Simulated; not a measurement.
```
CELL_PARAMETERS angstrom
      3.20254     0.00000     0.00000
     -1.60127     2.77348     0.00000
      0.00000     0.00000    12.17127
ATOMIC_POSITIONS crystal
  W  0.33333 0.66667 0.25000
  W  0.66667 0.33333 0.75000
  Se 0.33333 0.66667 0.61157
  Se 0.66667 0.33333 0.11157
  Se 0.66667 0.33333 0.38843
  Se 0.33333 0.66667 0.88843
```

No spin polarisation.

A single point on WSe2 with a change (pressure 3 GPa), its geometry relaxed with PBEsol-D3(BJ).

All numbers come from DFT with r2SCAN, PAW potentials and a 500 eV plane-wave cutoff, scalar-relativistic without spin-orbit coupling. Γ-centred 12×12×3 mesh, Fermi–Dirac width 0.05 eV.

Problem. Estimate the gap character.

Solution. Indirect, Γ → K–Γ (47 % along).

Problem. What width of the top valence band does the calculation give?

Solution. 1.81 eV.

Problem. Predict the band gap.

Solution. 0.69 eV.

Problem. What smallest direct gap does the calculation give?

Solution. 1.70 eV.

Single points use the geometry relaxed with PBEsol-D3(BJ). Spin-orbit coupling, missing from the scalar runs, can matter with W. Load acts through the strain it causes; cell and atoms are relaxed under it. Whether these cells are dynamically stable was not tested. The cell was made from WSe2 in the 2H-MoS2 type structure (space group P6_3/mmc, No. 194; layered, stacked along the Cartesian z axis) by this change: pressure 3 GPa.
